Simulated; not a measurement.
V: H interstitial (started 1.56 Å from the nearest host atom)

Take a 12-atom supercell of V in the bcc (W type) structure (space group Im-3m, No. 229; a = 2.959 Å) at its relaxed geometry as the base.

Modification: one H atom is added in an open site, starting 1.56 Å from the nearest host atom, atoms relaxed at fixed cell.

All numbers come from DFT with PBEsol, PAW potentials and a 420 eV plane-wave cutoff, spin-orbit coupling left out, earlier PAW set. k-mesh 7×7×6 (Γ-centred); smearing 0.05 eV (Fermi–Dirac).

The pressure goes from zero to 3.6 GPa and the largest displacement of a host atom from its site in the perfect cell amounts to 0.09 Å. The final site of the added atom is 4 V at 1.74 Å.

Final structure:

```
V12H
1.0
   -2.95898     2.95898     2.95898
    2.95898    -2.95898     2.95898
    4.43847     4.43847    -1.47949
V H
12 1
Cartesian
 -0.07675  -0.01633  -0.05034
  1.46440  -1.55139   1.49473
  1.47384  -1.49942   4.39949
 -0.01329  -0.00479   2.95965
  1.49582   1.55618   1.49192
  2.95344   2.96448  -0.01897
  2.97889   0.00564   2.96003
  4.44073   1.46879   1.46207
  0.07197   2.97405   2.90583
  1.49016   4.43624   1.45901
  1.48429   1.49281   4.39984
  2.95094   2.96704   2.94004
  1.47791   0.00157   0.72068
```

In so small a cell the defect repeats every few ångströms: this is an ordered compound, not a dilute defect. The relaxation started without symmetry, and the H atom moved from its starting point to a tetrahedral site. Seeded moments were not kept for H interstitial (started 1.56 Å from the nearest host atom) and the base. Spin-polarised in the final run: H interstitial (started 1.56 Å from the nearest host atom); the other runs are not. The defect cell was run with spin polarisation and ends non-magnetic (0.0 μB).
